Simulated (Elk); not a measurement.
# Parameter sweep on NaSe (Fm-3m, 2 atoms in the cell)

```yaml
crystal:
  lattice:
    - [0.00000, 2.99326, 2.99326]
    - [2.99326, 0.00000, 2.99326]
    - [2.99326, 2.99326, 0.00000]
  atoms:
    - { symbol: Na, position: [0.00000, 0.00000, 0.00000] }
    - { symbol: Se, position: [0.50000, 0.50000, 0.50000] }
```

Base run A: PBEsol, all-electron FP-LAPW, Elk's shipped species files, default APW+lo basis (Elk 10.2.4), self-consistent single point, spin-unpolarised.

Its settings: xctype = 22; rgkmax = 7; stype = 1; swidth = 0.00999582 Ha; ngridk = 9 9 9.

The starting cell comes from a database of computed structures (which also holds hypothetical and non-ambient phases and stackings), without a prior relaxation at this level. Values depend on the basis (sphere radii, cutoffs, local orbitals), which need not be converged. Rocksalt NaSe is a hypothetical phase. Its cell holds an odd number of electrons, so a spin-unpolarised run must leave a band partly filled and can give no gap. A spin-polarised state, which may lie lower, was not tried.

ΔE is the total energy (no entropy term) per atom less that of run A. 

| run | swidth, ngridk | ΔE (meV/atom) | k-points | basis size |
|---|---|---|---|---|
| A | 0.00999582 Ha, 9 9 9 | 0.00 | 35 | 201 |
| B | 0.00110248 Ha, 7 7 7 | -4.7 | 20 | 203 |
| C | 0.00367493 Ha, 7 7 7 | -3.1 | 20 | 203 |
| D | 0.0110248 Ha, 7 7 7 | -0.64 | 20 | 203 |
| E | 0.00110248 Ha, 8 8 8 | -6.8 | 29 | 213 |
| F | 0.00367493 Ha, 8 8 8 | -7.3 | 29 | 213 |
| G | 0.0110248 Ha, 8 8 8 | 1.23 | 29 | 213 |
| H | 0.00110248 Ha, 9 9 9 | -5.2 | 35 | 201 |
| I | 0.00367493 Ha, 9 9 9 | -6.0 | 35 | 201 |
| J | 0.0110248 Ha, 9 9 9 | 1.54 | 35 | 201 |
| K | 0.00110248 Ha, 11 11 11 | -6.1 | 56 | 205 |
| L | 0.00367493 Ha, 11 11 11 | -5.8 | 56 | 205 |
| M | 0.0110248 Ha, 11 11 11 | -0.11 | 56 | 205 |

Run F against A: The total energy falls by 7.3 meV/atom.

Run I against A: The total energy falls by 6.0 meV/atom.

Run K against A: The total energy drops by 6.1 meV/atom.
